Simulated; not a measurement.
# A series of runs on the (001) slab of HgTe (cut from a parent of space group no. 216; 8 atoms in the cell)

```
HgTe
1.0
    4.73975     0.00000     0.00000
   -4.73975     4.73975     0.00000
    0.00000     0.00000    23.51500
Hg Te
4 4
Direct
  0.00000   0.00000   0.46502
  0.00000   0.50000   0.32511
  0.00000   0.00000   0.74484
  0.00000   0.50000   0.60493
  0.50000   0.50000   0.39507
  0.50000   0.00000   0.25516
  0.50000   0.50000   0.67489
  0.50000   0.00000   0.53498
```

Base run A: the program with PBE, self-consistent single point.

Its settings: basis.ecutwfc = 420 eV; kpoints.mp_grid.grid = 5 5 1; hamiltonian.xc = pbe; hamiltonian.pseudopotentials = {kind: paw} (the program's default PAW files); scf.occupations.method = gaussian; scf.occupations.width = 0.1 eV; efield.axis = 3; efield.dipole_correction = true.

The starting cell comes from a database of computed structures (which also holds hypothetical and non-ambient phases and stackings), without a prior relaxation at this level. The slab is cut from that crystal, and its faces are unrelaxed. Its lattice was rescaled in the plane by a random factor within 2.5 % of one. Spin polarisation is off, though cut faces can carry moments; the slab shows no gap.

Runs:
- B: magnetization.noncollinear: default → true; magnetization.spin_orbit: default → true [PBE with spin-orbit coupling]
- C: hamiltonian.pseudopotentials: {kind: paw} (the program's default PAW files) → {kind: paw_fr}; magnetization.noncollinear: default → true; magnetization.spin_orbit: default → false
- D: hamiltonian.xc: pbe → lda; magnetization.noncollinear: default → true; magnetization.spin_orbit: default → true [LDA (PW92) with spin-orbit coupling]

Question: What does run B change against A?

Answer: The largest force goes from 0.571 to 0.541 eV/Å.

Question: What does run D change against A?

Answer: The largest force goes from 0.571 to 0.892 eV/Å.

```csv
run,largest force (eV/Å)
A,0.571
B,0.541
C,0.571
D,0.892
```

Keys are those of the program.
